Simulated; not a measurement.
**MgTe, response to strain**

Take MgTe in the zinc blende structure (space group F-43m, No. 216; a = 6.368 Å) as the base. Axes: x, y, z lie along the cube axes.

Strains are applied to the cell and any free atomic positions relax; under biaxial strain the out-of-plane vector relaxes too.

Level of theory: plane-wave PAW DFT at the LDA level (unnamed code 420 eV), no spin-orbit coupling.

Candidates:
(a) biaxial strain +1.00 %, plane normal [001], relaxed out of plane
(b) biaxial strain +2.00 %, plane normal [001], relaxed out of plane
(c) biaxial strain −1.50 %, plane normal [001], relaxed out of plane

Q: Order them by out-of-plane strain, highest first.

A: (c) biaxial strain −1.50 %, plane normal [001], relaxed out of plane (+2.06 %), (a) biaxial strain +1.00 %, plane normal [001], relaxed out of plane (-1.41 %), (b) biaxial strain +2.00 %, plane normal [001], relaxed out of plane (-2.89 %)

Whether these cells are dynamically stable was not tested.
